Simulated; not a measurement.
## Li under load (space group P6_3/mmc): resistivity and electron-phonon coupling

Given:

```
Li
1.0
    2.83432     0.00000     0.00000
   -1.41716     2.45459     0.00000
    0.00000     0.00000     4.54424
Li
2
Direct
  0.33333   0.66667   0.25000
  0.66667   0.33333   0.75000
```

Computed with PBEsol, DFPT electron-phonon coupling, linearised Boltzmann equation (plane waves, PAW, scalar-relativistic). Condition of this run: hydrostatic pressure 5 GPa (the target of the relaxation). Cell: relaxed with this functional, without spin-orbit coupling, then loaded as said.

```yaml
resistivity at 300 K: 13.6 (x), 13.6 (y), 12.2 (z) μΩ·cm
electron mean free path at 300 K (weighted by the current that each state carries): 7.2 nm
resistivity times mean free path for one path shared by all states (from the Fermi surface's area): 8.9 (x), 8.9 (y), 7.8 (z) ×10⁻¹⁶ Ω·m²
electron-phonon coupling λ: 0.48
transport coupling λ_tr: 0.57 (x), 0.57 (y), 0.61 (z)
logarithmic_mean_phonon_energy: 21 meV
density of states at the Fermi level: 0.45 states/(eV·spin·cell)
drude_plasma_energy: 6.7 (x), 6.7 (y), 7.3 (z) eV
Tc for μ* = 0.10 (anisotropic Eliashberg): 2.5 K
Tc for μ* = 0.13 (anisotropic Eliashberg): 1.52 K
```

A metal at this level (no band gap). Only scattering by harmonic phonons is included (no impurities, grain boundaries, electron-electron scattering or thermal expansion). Spin-orbit coupling is left out. At a coupling this weak a few per cent in λ move Tc by tens of per cent. The run warned that the eigensolver left some states short of its tolerance. Halving the electron mesh (32x32x20) moves the resistivity by up to 2 % at 300 K, the mean free path by up to 6 %, the coupling by up to 1 %, Tc by up to 1 %. Smearing 0.20 eV; phonons on a 6x6x3 q mesh, which this run doesn't test and which matters most at low temperature. Tc comes from the anisotropic Migdal-Eliashberg equations with μ*, a chosen number, referred to 27 meV.

Li under load (space group P6_3/mmc) is not the form stable at room temperature and pressure; it is a metastable, high-pressure, high- or low-temperature or hypothetical form.
